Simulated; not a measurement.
Base system: Al₂Au (space group Fm-3m, No. 225; a = 6.061 Å; relaxed with 0.1 eV smearing). Axes: x, y, z lie along the cube axes.

(Cell as relaxed with PBE.)

Levels (PAW): PBE (420 eV, spin-orbit coupling left out); PBEsol (420 eV, without spin-orbit coupling).

Each level relaxes its own structure.

```csv
base,PBE,PBEsol
volume per atom,18.56 Å³,18.03 Å³
lattice parameter a,606.1 pm,600.3 pm
band gap,zero,zero
```

Modification: uniaxial strain ε_zz = +1.66 %, all other strain components held at zero, atoms relaxed at fixed cell.

| quantity | PBE | PBEsol |
|---|---|---|
| pressure (mean of the normal stresses, compression positive) | -1.7 GPa | -1.8 GPa |
| shortest interatomic distance | 263.9 pm | 261.4 pm |
| energy relative to the base (free energy F) | +2.1 meV/atom | +2.3 meV/atom |

PBE's pressure lies 0.17 GPa above PBEsol's; PBE's shortest interatomic distance lies 2.5 pm above PBEsol's (1.0 %). Neither level is exact; PBEsol is the comparison here, not a measurement.

Whether these cells are dynamically stable was not tested.
